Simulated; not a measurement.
**PtAl2: strain along the normal**

PtAl2 (fluorite, Fm-3m, 17.523 Å³/atom at rest) under an equal strain ε in the (111) plane with the normal axis free, as in a coherent film. PBE in a plane-wave DFT program (PAW, default set), 420 eV, 17×17×17 Γ-centred mesh, Fermi-Dirac smearing 0.10 eV; ions are relaxed within the symmetry of each cell.

Here s stands for strain and y for normal strain.

| strain (%) | normal strain (%) |
|---|---|
| -2.50 | ? |
| -1.25 | 1.34 |
| -0.83 | 0.88 |
| -0.42 | 0.44 |
| 0.00 | 0.00 |
| 0.42 | -0.43 |
| 0.83 | -0.84 |
| 1.25 | -1.25 |

### Question
Fit y against s with a straight line, and predict the withheld value at s = -2.50.

### Answer
Means: s 0, y 0.020. About the means, the sum of products is -5.0305 and the sum of squares of s is 4.8556; the slope is their ratio. Least squares gives y = 0.020 - 1.0360·s. Residuals (row less fit): 0.025, 0.000, -0.015, -0.020, -0.015, 0.000, 0.025; standard error 0.020 (degrees of freedom: 5). The slope, -1.04 ± 0.01, is the elastic response of the normal axis. At the withheld row, y = 0.020 - 1.0360 × (-2.50) = 2.610%. The calculation gives 2.80%, 0.190% above the prediction (4.7 % of the range of y in the table with the withheld value filled in). The row lies outside the fitted rows, so this is an extrapolation. From the scatter of the fitted rows alone, a prediction at this place has a standard error of 0.032%, so the miss is 5.9 times that.

One order more, fitted to all 13 runs of the series, follows each within 0.01, so the miss is the next term of a smooth law. In a metal these values are sensitive to mesh and smearing; energies are taken to zero smearing, stresses follow the free energy. Rows are the converged runs of the series near zero and its far end; series whose fitted rows scatter by over a few per cent of the range, as at a crossing or softening among them, aren't shown in this form. Most that stay on the fit to the last digits aren't either.
